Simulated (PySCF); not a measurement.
PySCF 2.14.0, PBE0/def2-svp: Al2(mu-Br)2(Cl)4 ([Cl][Al]([Cl])[Br].[Cl][Al]([Cl])[Br]), 8 atoms. The geometry is a generated start, not checked to be a minimum at this level.

```json
{
  "task": "energy",
  "method": "pbe0",
  "basis": "def2-svp",
  "two_electron_scheme": "exact four-centre integrals",
  "mol.max_memory": "1000 MB",
  "mf.init_guess": "minao (default)",
  "mf.DIIS": "CDIIS (default)",
  "mf.diis_space": "8 (default)",
  "mf.conv_tol": "1e-09 (default)",
  "mf.grids.level": "3 (default)",
  "basis_functions": "172",
  "grid_points": "154728"
}
```

Machine A. Machine: one whole node, Intel Xeon 6 (Granite Rapids), 96 cores on 1 socket, 2 hardware threads a core, 3 L3 cache groups, 3 NUMA nodes.

Machine B. Hardware: AMD EPYC (Zen 5), 96 cores on 1 socket, no SMT, 12 L3 cache groups.

Each time is the median wall time of two to five repeats, run one at a time on the otherwise empty machine; start-up is included. Processes are pinned to neighbouring cores unless said otherwise. The build: conda-forge: OpenMP (GNU), OpenBLAS with its own threads, libcint, Libxc; another build can shift the numbers. Scratch files lie in a memory file system.

On machine A:

```tsv
run	wall time on A
16 threads, 1 BLAS thread	8.5 s
48 threads, 1 BLAS thread	8.2 s
8 threads, 1 BLAS thread	9.0 s
4 threads, 1 BLAS thread	10 s
2 threads, 1 BLAS thread	18 s
1 thread	33 s
32 threads, 1 BLAS thread	8.3 s
64 threads, 1 BLAS thread	8.2 s
```

**Question.** How long do the same runs take on the second machine?

**Answer.** 
| run | A | B | B over A |
|---|---|---|---|
| 16 threads, 1 BLAS thread | 8.5 s | 7.1 s | 0.84 |
| 48 threads, 1 BLAS thread | 8.2 s | 6.9 s | 0.85 |
| 8 threads, 1 BLAS thread | 9.0 s | 7.6 s | 0.84 |
| 4 threads, 1 BLAS thread | 10 s | 8.1 s | 0.80 |
| 2 threads, 1 BLAS thread | 18 s | 14 s | 0.78 |
| 1 thread | 33 s | 26 s | 0.78 |
| 32 threads, 1 BLAS thread | 8.3 s | 7.0 s | 0.84 |
| 64 threads, 1 BLAS thread | 8.2 s | 7.1 s | 0.86 |

B takes 0.78 to 0.86 times the time of A. The shortest run is 48 threads, 1 BLAS thread on both, with others too close to call.
